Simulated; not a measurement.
The reference is PbTe in the rock salt structure (space group Fm-3m, No. 225; a = 6.442 Å).

All numbers come from plane-wave PAW DFT at the PBEsol level (unnamed code 420 eV), no spin-orbit coupling.

One change was made to it. Results:

| quantity | base | after |
|---|---|---|
| electron mass (principal values) | 0.098, 0.098, 0.26 mₑ (at L) | 0.094, 0.094, 0.19 mₑ (at L) |
| volume per atom | 33.42 Å³ | 30.52 Å³ |

### Question
Name the change that was made.
A) pressure −2 GPa
B) pressure 1.5 GPa
C) pressure 10 GPa
D) pressure −1 GPa
E) pressure 5 GPa

### Answer
E, pressure 5 GPa. For comparison, the electron mass in the other runs: pressure −1 GPa gives 0.099, 0.099, 0.27 mₑ (at L); pressure 10 GPa gives 0.093, 0.093, 0.12 mₑ (at L); pressure 1.5 GPa gives 0.097, 0.097, 0.24 mₑ (at L); pressure −2 GPa gives 0.10, 0.10, 0.29 mₑ (at L).

Spin-orbit coupling, missing from the scalar runs, can matter with Pb and Te. Band values are those at the edges of the band gap. Load acts through the strain it causes; cell and atoms are relaxed under it. Effective masses come from finite differences of ±0.01 Å⁻¹. Whether these cells are dynamically stable was not tested. No other phases were tried under pressure.
